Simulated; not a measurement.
Amorphous carbon (C138)

The cell was melted and quenched by ab initio molecular dynamics and then relaxed. The hot cell started wider than the set density and was brought back towards it in steps. It is a model cell: composition and starting density were chosen by hand, and all elements were melted together. No dispersion term was used.

Method: PBE, scalar-relativistic without spin-orbit coupling (plane waves to 420 eV, PAW). Geometry, pressure, stress and energy are those of the PBE run. Its sampling: a 2×2×2 Γ-centred mesh; Fermi-Dirac width 0.01 eV; collinear spin, started from moments on atoms (at the end a net moment of 0.6 μB, with unpaired spins of both signs, a broken-symmetry state; no other order was tried). In the spin-polarised cell the level spacing at the Fermi energy can part levels of unlike spin. The levels at the Fermi energy are partly filled. A closed spacing in one fast-quenched cell at PBE doesn't show the material to be a metal.

```json
{
 "number_of_atoms_in_the_cell": "138",
 "Density (held, not predicted)": "2.24 g/cm^3",
 "volume_per_atom": "8.91 Å³",
 "Pressure on a 2×2×2 Γ-centred mesh": "-47.2 kbar",
 "Largest force and stress component on that mesh (the relaxation ran on one k-point at (1/4, 1/4, 1/4))": "0.16 eV/Å and 4.8 GPa",
 "Energy relative to graphite (lowest mix at this level among the phases computed, not always the ambient ones)": "0.621 eV/atom",
 "Level spacing at the Fermi energy on a 2×2×2 Γ-centred mesh (PBE)": "within the smearing (under twice its width)",
 "net_moment": "0.57 μB (unpaired spins of both signs, a broken-symmetry state)"
}
```

Bonds are counted up to C-C 1.80 Å.

```json
{
  "Mean coordination of C": "3.12 (5 with 2, 112 with 3, 21 with 4)",
  "Mean C-C bond": "1.475 Å (spread 0.078 Å, 215 counted)",
  "Bond angle at C": "mean 117.1°, spread 11.7°"
}
```

Its density started from a set value of 2.24 g/cm³. The simulated quench (nominally 770 K/ps over its main leg) is rapid and tends to freeze in more defects than a deposited or slowly cooled glass has. A cell of this size samples the disorder only roughly. The volume was held where the preparation left it and the shape relaxed, at a PBE pressure of -4.7 GPa (tension). Stress components on the final sampling reach 4.8 GPa. On a 2×2×2 Γ-centred mesh force components of up to 0.16 eV/Å stay, since the relaxation ran on one k-point at (1/4, 1/4, 1/4).
